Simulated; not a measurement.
Here is the system:

```yaml
crystal:
  lattice:
    - [-2.02476, 2.02476, 2.86318]
    - [2.02476, -2.02476, 2.86318]
    - [2.02476, 2.02476, -2.86318]
  atoms:
    - { symbol: Al, position: [0.75000, 0.25000, 0.50000] }
    - { symbol: Al, position: [0.25000, 0.75000, 0.50000] }
    - { symbol: Cu, position: [0.50000, 0.50000, 0.00000] }
```

Level of theory: PBEsol, DFPT electron-phonon coupling, linearised Boltzmann equation (plane waves, PAW, scalar-relativistic). How the cell was made: relaxed with this functional, without spin-orbit coupling.

Question: Predict the intrinsic resistivity at 300 K.

Answer: 4.1 μΩ·cm.

Question: How long is the mean free path there?

Answer: 24 nm, weighted by the current that each state carries. Wires not much wider than this gain resistivity from their walls.

A metal at this level (no band gap). Only scattering by harmonic phonons is included (no impurities, grain boundaries, electron-electron scattering or thermal expansion). Spin-orbit coupling is left out. The run warned that the eigensolver left some states short of its tolerance. Halving the electron mesh (20x20x20) moves the resistivity by up to 12 % at 300 K, the mean free path by up to 3 %. Smearing 0.20 eV; phonons on a 5x5x5 q mesh, which this run doesn't test.

CuAl2 (Fm-3m) is not the form stable at room temperature and pressure; it is a metastable, high-pressure, high- or low-temperature or hypothetical form.
